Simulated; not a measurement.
**(InP)7/(CdSe)7 zinc blende (110) superlattice on CdSe (CdSe held in this type, which need not be the stable form)**

A (110) superlattice of 7 layers of InP and 7 of CdSe (both in the zinc blende type), in-plane lattice that of CdSe; the cell holds In7P7Cd7Se7 (CdSe held in this type, which need not be the stable form).

Calculation: PBE (plane waves to 420 eV, PAW). No spin–orbit coupling; PBE gaps are too small against experiment. Its k-point mesh 6×4×1, Fermi–Dirac width 0.01 eV.

- period = 29.78 Å
- in-plane lattice vector = 4.382 Å
- strain of bulk InP held on this lattice, in plane and along the normal = +3.99 and +3.96 %, then -2.18 %
- PBE gap of the superlattice over the mesh and listed points off it = 0.18 eV

```yaml
crystal:
  lattice:
    - [4.38166, 0.00000, 0.00000]
    - [0.00000, 6.19481, 0.00000]
    - [0.00000, 0.00000, 29.78064]
  atoms:
    - { symbol: In, position: [0.00000, 0.00714, 0.00183] }
    - { symbol: P, position: [0.50000, 0.23880, 0.99900] }
    - { symbol: In, position: [0.50000, 0.49336, 0.06810] }
    - { symbol: P, position: [0.00000, 0.73501, 0.06823] }
    - { symbol: In, position: [0.00000, 0.99391, 0.13753] }
    - { symbol: P, position: [0.50000, 0.23629, 0.13750] }
    - { symbol: In, position: [0.50000, 0.49341, 0.20669] }
    - { symbol: P, position: [0.00000, 0.73579, 0.20669] }
    - { symbol: In, position: [0.00000, 0.99391, 0.27585] }
    - { symbol: P, position: [0.50000, 0.23629, 0.27588] }
    - { symbol: In, position: [0.50000, 0.49336, 0.34529] }
    - { symbol: P, position: [0.00000, 0.73501, 0.34516] }
    - { symbol: In, position: [0.00000, 0.00714, 0.41156] }
    - { symbol: P, position: [0.50000, 0.23880, 0.41439] }
    - { symbol: Cd, position: [0.50000, 0.49253, 0.48238] }
    - { symbol: Se, position: [0.00000, 0.75644, 0.48602] }
    - { symbol: Cd, position: [0.00000, 0.01207, 0.55974] }
    - { symbol: Se, position: [0.50000, 0.26205, 0.55943] }
    - { symbol: Cd, position: [0.50000, 0.51078, 0.63307] }
    - { symbol: Se, position: [0.00000, 0.76086, 0.63308] }
    - { symbol: Cd, position: [0.00000, 0.01111, 0.70669] }
    - { symbol: Se, position: [0.50000, 0.26117, 0.70669] }
    - { symbol: Cd, position: [0.50000, 0.51078, 0.78032] }
    - { symbol: Se, position: [0.00000, 0.76086, 0.78031] }
    - { symbol: Cd, position: [0.00000, 0.01207, 0.85365] }
    - { symbol: Se, position: [0.50000, 0.26205, 0.85396] }
    - { symbol: Cd, position: [0.50000, 0.49253, 0.93100] }
    - { symbol: Se, position: [0.00000, 0.75644, 0.92736] }
```
